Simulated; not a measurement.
We look at the surface energy of the Ir(111) slab, the mean of its two faces. Reaction: 7 Ir (fcc) → cell A.

A: a slab of Ir (fcc, Fm-3m) cut along (111), 7 atoms, hexagonal cell of 2.74 Å (6.5 Å²), symmetry P-3m1, 13.3 Å thick under 16 Å of vacuum, in-plane vectors held at the crystal's; planes from bottom to top: Ir × 7; all atoms within 0.5 Å of the crystal's sites, so no reconstruction; spin state with PBE: run without spin.

Setting: static, neutral cells (PAW) whose structures rest at the PBE level. The program runs with its PAW set soft_1. Other levels take these structures. The lattices are those relaxed with PBE, so at other levels the solids can be strained, which adds to the spread. A dispersion term (D3(BJ), or D4 for r2SCAN) was computed beside these levels and is taken off wherever the name lacks it. Spin-orbit coupling is left out.

Measured surface energy, not of this face alone: 3.00 J/m² (average face, approximate extrapolation to 0 K; as tabulated in arXiv:mtrl-th/9602003). It is no value for one ideal face, so it sets the scale and ranks no level.

Question: What do the levels (PBE, LDA, PBEsol, RPBE, r2SCAN) give beside the measured value?

Answer: 
```csv
Method,computed (J/m²),computed less measured
PBE,2.29,-0.71
LDA,2.87,-0.13
PBEsol,2.71,-0.29
RPBE,2.06,-0.94
r2SCAN,2.55,-0.45
```

The levels span 0.81 J/m², from RPBE (2.06) to LDA (2.87).
